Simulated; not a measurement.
A run: Sn with a change (Sn → Mo); PBE (PAW; 420 eV plane waves; no spin-orbit coupling), earlier PAW set.

Input:

Input:
```yaml
crystal:
  lattice:
    - [-2.5293069067, 2.5293069067, 1.31979184]
    - [2.5293069067, -2.5293069067, 1.31979184]
    - [2.5293069067, 2.5293069067, -1.31979184]
  atoms:
    - { symbol: Mo, position: [0.75, 0.25, 0.5] }
    - { symbol: Mo, position: [0, 0, 0] }
basis: { ecutwfc: 420, ecutrho_ratio: 4, xc_grid: 2, fft_grid_basis: typed }
kpoints: { mp_grid: { grid: [20, 20, 20] } }
hamiltonian:
  xc: pbe
  dispersion: none
  pseudopotentials: { paw: { folder: ./paw }, kind: paw }
scf: { occupations: { method: fermi_dirac, width: 0.05 }, convergence: { dr2_threshold: 0.0000000002 } }
output: { forces: true, stress: true }
checkpoint: { write: state.ck, write_every: 1000 }
```

Output (explanatory and most iteration lines left out):

```
Pseudopotential: Mo, paw, valence charge 14
Crystal: 2 atoms, lattice volume = 33.773 Å³
Basis set: ecut = 420 eV, 673 PW (Γ), exchange–correlation on 54×54×54 points (8 copies of the dense FFT grid, shifted against one another)
Bands: 18, of which v1, the nominal top of the filled ones, is band 14 counted from 1 (13 counted from 0)
Symmetry: 16 space group operations
Space group: I41/amd (ITA 141), of the structure as read, at distance tolerance 3.2e-5 Å
k-points: 641 of 8000
Functional: x = pbe(κ = 0.804, μ = 0.2195149727645171), c = pbe(β = 0.06672455060314922)
SCF iter   1: F=—  HF=-9911.273529 eV  |F-HF|=—  |Δ(HF+E_count)|=         —  Δρ=8.73e-2  dr2=2.46e0  ethr=3.10e-3  ⟨swp⟩=5.3  Hψ=48080  notcnv=0
SCF iter   2: F=—  HF=-9910.676612 eV  |F-HF|=—  |Δ(HF+E_count)|=   5.97e-1  Δρ=4.94e-2  dr2=7.60e-1  ethr=3.10e-3  ⟨swp⟩=2.8  Hψ=25193  notcnv=0  defer=17
SCF 1 converged in 8 iterations: F = -9910.450538 eV  dr2 = 1.32e-12
SCF converged after 8 iterations
Free energy (F): -9910.450538 eV
Internal energy: -9910.435160 eV  (E = F + TS)
E sigma→0 (E₀):  -9910.442849 eV
Entropy (-TS):   -0.015378 eV (-7.689 meV/atom)
Fermi energy:    19.192187 eV
--- Forces (eV/Å), atoms counted from 1 ---
  atom   1  Mo     0.00000000     0.00000000     0.00000000
  atom   2  Mo     0.00000000     0.00000000     0.00000000
--- Stress (GPa, compression-positive) ---
       -0.002168       0.000000       0.000000
        0.000000      -0.002168       0.000000
        0.000000       0.000000       0.003130
  P = ⅓ Tr σ = -0.0004 GPa (-0.004 kbar)
```

No phonon test of stability was made. All final runs are without spin polarisation. The cell was made from Sn by this change: Sn → Mo; the result is a hypothetical phase, not in the database extracts checked.
